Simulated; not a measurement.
Starting structure for the (11-21) surface of trigonal Se in its 1x1 cell, relaxed from an ideal cut (the real face may reconstruct), with unlike faces, outermost plane spacing 0.63 Å in the ideal cut.

```xyz
21
Lattice="6.5464 0.0000 0.0000 2.7569 5.9375 0.0000 0.0000 0.0000 28.5000" Properties=species:S:1:pos:R:3 pbc="T T T"
Se     4.9708     3.1725     8.1929
Se     8.5881     4.4478     8.3353
Se     6.3109     5.0610     8.9654
Se     0.9507     0.6068    10.0832
Se     4.5680     1.8821    10.2256
Se     2.2908     2.4953    10.8556
Se     6.2340     3.9786    11.9735
Se     3.3049     5.2539    12.1158
Se     7.5740     5.8672    12.7459
Se     2.2139     1.4129    13.8638
Se     5.8312     2.6882    14.0061
Se     3.5539     3.3015    14.6362
Se     7.4971     4.7848    15.7541
Se     1.8111     0.1225    15.8964
Se     6.0802     0.7358    16.5265
Se     3.4770     2.2191    17.6444
Se     7.0943     3.4944    17.7867
Se     4.8171     4.1077    18.4168
Se     8.7603     5.5910    19.5346
Se     3.0742     0.9287    19.6770
Se     0.7970     1.5420    20.3071
```

Computed with PBE with D3(BJ) dispersion (plane waves to 420 eV, PAW).

Model: 21-atom slab, 12.1 Å thick at the start, 5x5x1 mesh, Fermi-Dirac 0.025 eV, dipole correction, all atoms relaxed; no symmetry held; no spin (no spin-polarised run to compare, though such a face may carry moments), no spin-orbit, no U.

Problem. Which atoms move most when this structure relaxes, how far, and what energy is gained?

Solution. the energy falls by 0.34 eV. Moves over a fifth of the largest (Å, atoms counted from 1):

| atom | Δx | Δy | Δz |
|---|---|---|---|
| Se2 | 0.00 | -0.33 | 0.26 |
| Se3 | 0.12 | -0.23 | 0.06 |
| Se19 | 0.04 | 0.20 | -0.18 |
| Se1 | 0.08 | -0.18 | 0.11 |
| Se20 | 0.01 | 0.19 | -0.04 |
| Se21 | -0.04 | 0.11 | -0.15 |
| Se18 | -0.07 | 0.17 | 0.02 |
| Se5 | 0.06 | -0.13 | 0.10 |
| Se16 | -0.01 | 0.16 | -0.01 |
| Se10 | -0.02 | 0.06 | -0.13 |
| Se17 | -0.05 | 0.10 | 0.04 |
| Se6 | 0.01 | -0.04 | 0.09 |
| Se11 | -0.01 | -0.07 | 0.06 |
| Se13 | -0.04 | 0.07 | -0.03 |
| Se15 | -0.02 | 0.07 | -0.05 |

Path of the relaxation:

```json
[
 {"step": "1", "E − E_final (eV)": "0.335", "largest force component (eV/Å)": "0.854"},
 {"step": "2", "E − E_final (eV)": "0.075", "largest force component (eV/Å)": "0.211"},
 {"step": "3", "E − E_final (eV)": "0.049", "largest force component (eV/Å)": "0.269"},
 {"step": "5", "E − E_final (eV)": "0.004", "largest force component (eV/Å)": "0.044"},
 {"step": "6", "E − E_final (eV)": "0.002", "largest force component (eV/Å)": "0.029"},
 {"step": "7", "E − E_final (eV)": "0.000", "largest force component (eV/Å)": "0.023"},
 {"step": "8", "E − E_final (eV)": "0.000", "largest force component (eV/Å)": "0.017"}
]
```
